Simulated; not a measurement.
Given:

```
BeTe
1.0
    0.00000     2.96501     2.80220
    2.80220     0.00000     2.80220
    2.80220     2.96501     0.00000
Te Be
1 1
Direct
  0.75000   0.75000   0.75000
  0.00000   0.00000   0.00000
```

No spin polarisation.

Level of theory: plane-wave PAW DFT at the PBEsol level (unnamed code 420 eV), no SOC. Γ-centred 10×10×10 mesh, Fermi–Dirac width 0.05 eV.

Problem. Predict the band gap and gap character.

Solution. 
```json
{
 "band_gap": "1.75 eV",
 "gap_character": "indirect, Γ → X"
}
```

With Te present, leaving out spin-orbit coupling can change the band edges. The cells carry an imposed strain or load. No phonon test of stability was made. The cell was made from BeTe in the zinc blende structure (space group F-43m, No. 216) by this change: uniaxial strain ε_yy = +5.81 %.
